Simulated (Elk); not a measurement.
One base run on ScIr (Pm-3m, 2 atoms in the cell) and variants with one or two settings moved

ScIr is taken in the cubic space group Pm-3m (No. 221), the CsCl type structure, Pearson symbol cP2. Cell: a = b = c = 3.206 Å, α = β = γ = 90.00°. Sc on 1b has 8 Ir at 2.776 Å and 6 Sc at 3.206 Å. Ir on 1a has 8 Sc at 2.776 Å and 6 Ir at 3.206 Å. (Neighbours: up to the widest gap in distance over summed covalent radii, below 1.35, at either atom.)

Base run A: PBEsol, all-electron FP-LAPW, Elk's shipped species files, APW+lo basis with extra local orbitals run with Elk, self-consistent single point.

Its settings: xctype = 22; rgkmax = 8; stype = 0; swidth = 0.00734986 Ha; ngridk = 7 7 7; gmaxvr = 14 1/bohr; nxlo = 2; lorbcnd = true; rmtscf = 0.95; lmaxi = 3; maxscl = 100.

The starting cell comes from a database of published, mostly measured structures (it also holds non-ambient and calculated ones), without a prior relaxation at this level. Spin-orbit coupling is off. Values depend on the basis (sphere radii, cutoffs, local orbitals), which need not be converged.

ΔE is the total energy (no entropy term) per atom less that of run A. A dash stands where there is no value to compare (another energy zero or no entropy term, no result, no spin, no clean gap, or a mesh too coarse for one). 

Runs:
- B: epspot: default → 3.7e-10 Ha; epsengy: default → 3.7e-08 Ha
- C: gmaxvr: 14 1/bohr → 13 1/bohr
- D: rgkmax: 8 → 5.06
- E: ngridk: 7 7 7 → 8 8 8
- F: swidth: 0.00734986 Ha → 0.0293995 Ha
- G: nempty: default → 3.5 per atom
- H: nempty: default → 1 per atom
- I: lmaxo: default → 4
- J: mixsdb: default → 20

| run | ΔE (meV/atom) | k-points | basis size | ending |
|---|---|---|---|---|
| A | 0.00 | 20 | 314 | converged |
| B | – | 20 | 314 | not converged |
| C | 0.19 | 20 | 314 | converged |
| D | 2142.0 | 20 | 214 | converged |
| E | 72.4 | 35 | 314 | converged |
| F | 73.5 | 20 | 314 | converged |
| G | 0.00 | 20 | 314 | converged |
| H | 0.00 | 20 | 314 | converged |
| I | -0.78 | 20 | 255 | converged |
| J | -0.04 | 20 | 314 | converged |

Run F against A: The total energy rises by 73.5 meV/atom.

Run E against A: The total energy goes up by 72.4 meV/atom, so the 7 7 7 mesh is not converged. No clean gap remains on the mesh (levels overlap or are partly filled), as fits a metal. The 0.76 eV gap seen in run A is an artefact of its mesh, whose points miss the band crossings.

Run D against A: The total energy rises by 2.14 eV/atom, since the smaller basis is far from converged.
